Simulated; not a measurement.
**Alloy series in Cu3N**

Base system: Cu$_{3}$N (space group Pm-3m, No. 221; a = 3.7649 Å).

The other end (x = 1) is Zn₃N (space group Pm-3m, No. 221; a hypothetical phase, not in the database extracts checked): 16.82 Å³/atom, gap zero; this end may not be an ambient phase.

Zn replaces a fraction x of Cu; each row is one arrangement (x, atoms in the cell, starting space group or random), fully relaxed.

Computed with PBEsol, without spin-orbit coupling.

Notes on the quantities. deviation of the volume from the linear: Vegard-type) interpolation; mixing energy: to 0.01 eV only: unlike meshes or grids; against an end that may be hypothetical.

```csv
variant,deviation of the volume from the linear,mixing energy
"x(Zn) = 0.333, 8 atoms, P4/mmm",-1.1 %,+0.04 eV/atom
"x(Zn) = 0.333, 8 atoms, Pmma",?,+0.04 eV/atom
"x(Zn) = 0.333, 8 atoms, Pmm2",-2.1 %,-0.02 eV/atom
"x(Zn) = 0.5, 8 atoms, Cmmm (arrangement C)",-1.5 %,-0.12 eV/atom
"x(Zn) = 0.5, 8 atoms, Cmmm (arrangement A)",-0.2 %,+0.04 eV/atom
"x(Zn) = 0.5, 8 atoms, Cmmm (arrangement B)",+0.1 %,+0.05 eV/atom
"x(Zn) = 0.667, 8 atoms, Pmm2",-5.9 %,-0.20 eV/atom
```

**Question.** Fill in the withheld entries from the trend.

**Answer.** 
- x(Zn) = 0.333, 8 atoms, Pmma, deviation of the volume from the linear: -1.3 %

Each cell is one ordered arrangement of few atoms, which overstates ordering effects compared with a random alloy. Whether these cells are dynamically stable was not tested. The final runs are not spin-polarised. An odd electron count without spin: Zn3N and Zn3Cu3N2. Zn3N and Zn3Cu3N2 have a high density of states at the Fermi level and may be magnetic at this level. Under x(Zn) = 0.667, 8 atoms, Pmm2 the cell changed shape so far that it is another structure. Gaps under 0.05 eV, about the width of the smearing, are given as zero. A zero or small gap of Cu3N and ZnCu2N can be the functional's error rather than a property of the material.
